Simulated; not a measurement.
## Fault energy of cubic Ag on sliding a {111} slip plane along <112>

Cell of 9 layers at fixed height, atoms free along the normal alone. Materials are held in the type named, stable or not.

These are PBE (plane waves to 420 eV, PAW) values and carry that method's errors. No spin–orbit coupling.

```
slide (a/6<112>)  γ (mJ/m²)
----------------  ---------
0.2                      40
0.4                       ?
0.5                       ?
0.6                      95
0.8                      55
1.25                    110
1.5                     310
1.75                    460
```

### Question
Some entries are withheld; supply them.

### Answer

- 0.5, γ (mJ/m²): 100
- 0.4, γ (mJ/m²): 90
